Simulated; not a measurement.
Band offsets of HgSe less CdSe at a (111) junction, both in the zinc blende type (CdSe held in this type, which need not be the stable form) on the lattice of CdSe, plain interfaces, from a 4/5 superlattice relaxed at PBE. Every level ran on that geometry; hybrids on coarser meshes.

Methods: PBE (plane waves to 420 eV, PAW); HSE06 (plane waves to 420 eV, PAW); HSE06 with spin-orbit coupling (plane waves to 420 eV, PAW). Geometries and values that name no level are of the first. Values not marked SOC have no spin–orbit coupling. Its k-point mesh 9×9×1, Fermi–Dirac width 0.01 eV. HSE06 ran on meshes of its own (6×6×2, 6×6×1); its edges and gaps are taken over the mesh and over extra points off it, mostly where PBE has its edges.

| level | valence offset (eV) | conduction offset (eV) | alignment |
|---|---|---|---|
| HSE06 | +0.59 | – | – |
| HSE06+SOC | +0.61 | – | – |

Question: Why is there no PBE row?

Answer: PBE closes the gap, or all but closes it, in a layer or in the superlattice, so band counts don't tell its edges and its line-up can't be trusted.
